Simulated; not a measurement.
Data:

End structure of a constructed model of the (111) surface of fcc Ir, a layer of Ta in place of the second plane (bottom of the slab: a bare face, its two planes held):

```xyz
6
Lattice="2.7372 0.0000 0.0000 -1.3686 2.3705 0.0000 0.0000 0.0000 28.0000" Properties=species:S:1:pos:R:3 pbc="T T T"
Ir     0.0000     1.5803     8.2387
Ir     1.3686     0.7902    10.4736
Ir     0.0000     0.0000    12.6768
Ir     0.0000     1.5803    14.9732
Ta     1.3686     0.7902    17.3154
Ir     0.0000     0.0000    19.5377
```

Slab: 6 atoms, 11.5 Å thick at the start with caps and adatoms (thin: gaps and levels are the slab's own); k 16x16x1, smearing 0.1 eV, dipole-corrected; 2 atoms held, the rest relaxed; start symmetry kept, larger cells not searched; no spin, no spin-orbit, no U. In PBE it is, or lies within 0.01 eV a 1x1 cell of, the lowest of the 2 structures of its composition computed so far; subsurface sites and larger cells were not tried.

Q: What is the computed work function of the top face (PBE)?

A: 4.83 eV
